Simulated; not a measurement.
System: spinel ZnAl2O4. Method: BLYP (plane waves, PAW).

Numerical settings: plane-wave cutoff 520 eV, 8×8×8 k mesh, Fermi–Dirac smearing 0.01 eV, scalar-relativistic PAW data made under PBE.

Cell (measured lattice):

Al2ZnO4 has the cubic space group Fd-3m, origin choice 1 (No. 227), the spinel structure, Pearson symbol cF56. Conventional cell: a = 8.088 Å, b = 8.088 Å, c = 8.088 Å, α = 90.00°, β = 90.00°, γ = 90.00°. Al on 16c has 6 O at 1.912 Å (octahedral). Zn on 8b sees 4 O at 1.954 Å (tetrahedral). O on 32e has 3 Al at 1.912 Å and 1 Zn at 1.954 Å (tetrahedral). (Neighbours: up to the widest gap in distance over summed covalent radii, below 1.35, at either atom; cation-cation and far metal-metal contacts left out.)
(The calculation used a cell of 14 atoms; values per cell refer to that cell.)

Problem. What does this level give for the band gap?

Solution. 
band gap: 4.27 eV (direct)

Note: cell and atoms aren't relaxed at this level (largest force component 0.08 eV/Å, pressure 10.6 GPa).

Static lattice: no zero-point or thermal effects.

Computing time: roughly 40 core-seconds.
